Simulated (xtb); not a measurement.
xtb 6.7.1, GFN2-xTB: C(=C\c1ccc[se]1)/c1cccs1, 20 atoms. The geometry is a generated start, not checked to be a minimum at this level.

| Quantity | Result |
|---|---|
| run flags | --grad |
| method | GFN2-xTB |
| --acc | 1 (default) |
| --etemp (K) | 300 (default) |
| basis functions | 68 |
| valence electrons | 60 |

```xyz
20

C     -0.4073     0.4960    -0.1957
C      0.3514    -0.5081     0.2020
C      1.8194    -0.4238     0.1339
C      2.5957     0.5896    -0.3022
C      3.9267     0.5010    -0.2957
C      4.5548    -0.6184     0.1525
Se     3.1005    -1.8145     0.6794
C     -1.8401     0.3438    -0.1005
C     -2.6340    -0.6705     0.3365
C     -3.9658    -0.4987     0.2957
C     -4.4561     0.6776    -0.1793
S     -2.9571     1.7644    -0.6621
H      0.0715     1.3836    -0.5732
H     -0.1215    -1.3798     0.5727
H      2.0881     1.5324    -0.6801
H      4.5663     1.3593    -0.6646
H      5.6474    -0.7792     0.1943
H     -2.1727    -1.6143     0.7160
H     -4.6714    -1.2952     0.6406
H     -5.4959     0.9548    -0.2703
```

One run each on 1 thread. Values of broydamp tried: 0.02, 0.05, 0.1, 0.2, 0.4 (default), 0.6, 0.8, 1.

Question: Which value of broydamp needs the fewest SCC iterations, and what happens away from it?

Answer: Fewest SCC iterations, within one of each other: 0.2 with 14, 0.4 (default) with 13, 0.6 with 14. The count rises to 21 at 0.02. All converge to one solution.

```
broydamp       SCC iterations            end
-------------  --------------  -------------
0.02                       21  same solution
0.05                       19  same solution
0.1                        17  same solution
0.2                        14  same solution
0.4 (default)              13  same solution
0.6                        14  same solution
0.8                        15  same solution
1                          15  same solution
```
